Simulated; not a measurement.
Start from SiS2 (space group Ibam, No. 72; made of chains).

```xyz
6
Lattice="-3.1829 5.5635 2.7964 3.1829 -5.5635 2.7964 3.1829 5.5635 -2.7964" Properties=species:S:1:pos:R:3 pbc="T T T"
S      2.0274     4.4107     2.7964
S      1.1555    -1.1528     2.7964
S      2.0274     6.7162     0.0000
S      1.1555     1.1528     0.0000
Si     0.0000     0.0000     4.1945
Si     0.0000     0.0000     1.3982
```

All numbers come from Kohn–Sham DFT with the PBE functional, run with PAW and 420 eV plane waves, no SOC.

Base values:

The width of the top valence band comes out as 0.75 eV and the density is 1.55 g/cm³. The smallest direct gap is 3.42 eV, the band gap comes out as 3.10 eV and the gap character is indirect, Σ₀–Γ (near Σ₀) → G₀–X (25 % along).

Perturbation: a hydrostatic pressure of 3 GPa.

What happens to the width of the top valence band?

The width of the top valence band grows by 0.24 eV (0.75 eV → 0.99 eV).

What happens to the density?

The density grows by 0.71 g/cm³ (1.55 g/cm³ → 2.26 g/cm³).

What does the calculation give for the smallest direct gap after the change?

The smallest direct gap falls by 0.51 eV to 2.91 eV.

What does the calculation give for the band gap after the change?

The band gap drops by 0.613 eV, from 3.10 eV to 2.48 eV.

What happens to the gap character?

The gap character goes from indirect, Σ₀–Γ (near Σ₀) → G₀–X (25 % along) to indirect, Σ₀–Γ (20 % along) → X.

Load acts through the strain it causes; cell and atoms are relaxed under it. Whether these cells are dynamically stable was not tested. No dispersion term is included, though the crystal is made of layers, chains or molecules, so PBE leaves the chains much too far apart at zero pressure. Load closes these gaps first, which makes the rise in density far larger than in the real crystal; the changes in the bands rest on the same too open starting cell.
